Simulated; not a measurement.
YN under load (space group Immm), r2SCAN with spin-orbit coupling, rigid bands run with an electronic-structure code. Condition of this run: uniaxial stress along [110] of 2 GPa (compression positive) (the target of the relaxation). Band gap 0.54 eV, N_c = 1.19e19 cm⁻³ and N_v = 1.57e19 cm⁻³ at 300 K, conductivity masses along x (a = (-0.01, 2.44, 2.45) Å; b = (2.44, -0.01, 2.45) Å; c = (2.43, 2.43, 0.00) Å) of 0.239 mₑ (electrons) and 0.519 mₑ (holes). Take k_BT = 0.02585 eV.

A film of it is 5 nm thick, with its normal along the direction named. Estimate the confinement energies in an infinite well.

ħ²π²/(2m t²) = 0.376 eV·nm²/(m/mₑ × t²) gives 62.9 meV for electrons and 29.0 meV for holes, so the gap would widen to about 0.63 eV. Finite barriers and nonparabolic bands lower this, and with several valleys or bands the heaviest mass along the normal sets the lowest level, not this average.

What thermal injection velocity √(2k_BT/πm) limits a ballistic channel along the direction named?

1.10e7 cm/s for electrons and 7.47e6 cm/s for holes, a ratio of √(m_h/m_e) = 1.47, for dilute carriers.

What built-in voltage has an abrupt junction with N_A = 1e16 and N_D = 1e17 cm⁻³, all dopants ionised?

V_bi = E_g/e − (k_BT/e) ln(N_c N_v/(N_A N_D)) = 0.54 − 0.02585 × 12.14 = 0.23 V, for the computed gap.

Rigid bands with the computed gap; masses take one relaxation time for all states.
